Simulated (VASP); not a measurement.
## NaCl: band gap against strain

NaCl (rock salt, Fm-3m, 21.858 Å³/atom and stress up to 0.11 GPa in the relaxed cell, cube axes along x, y and z) under a strain ε along a cube axis (axis z), the other axes held. PBEsol in VASP (plane waves, PAW), 480 eV, 10×10×10 Γ-centred mesh, Gaussian smearing 0.05 eV; ions are relaxed, or left where forces stay under 0.02 eV/Å, within the symmetry of each cell. Gaps are the smallest on the run's k-mesh, which can miss an edge that lies off it, without spin-orbit coupling; in all rows the valence edge lies at Γ and the conduction edge at Γ.

Here s stands for strain and Eg for gap.

```
strain (%)  gap (eV)
----------  --------
0.00           5.026
0.50           5.005
1.00           4.984
1.50           4.964
3.00               ?
```

Fit Eg of the 4 rows that show it with a straight line. Means: s 0.75000, Eg 4.9947. About the means, the sum of products is -0.051750 and the sum of squares of s is 1.2500; the slope is their ratio. Least squares gives Eg = 5.0258 - 0.04140·s. Residuals (row less fit): 0.0002, -0.0001, -0.0004, 0.0003; standard error 0.0004 (degrees of freedom: 2). Over these rows the gap moves by -4.14 ± 0.03 eV per unit strain.

Predict the withheld Eg at s = 3.00 from the fit, and compare with the calculation.

Eg = 5.0258 - 0.04140 × 3.0 = 4.9016 eV. The calculation gives 4.904 eV, 0.0024 eV above the prediction (2.0 % of the range of Eg in the table). The row lies outside the fitted rows, so this is an extrapolation. The scatter of the fitted rows lies at the last printed digit.

A polynomial of degree 2 through the 6 other runs of the series gives 4.904 there, so most of the miss is curvature that the fit leaves out. Rows are the converged runs of the series near zero and its far end, less any whose ions stayed unrelaxed beside relaxed ones; series whose fitted rows scatter by over a few per cent of the range, as at a crossing or softening among them, aren't shown in this form. Most that stay on the fit to the last digits aren't either.
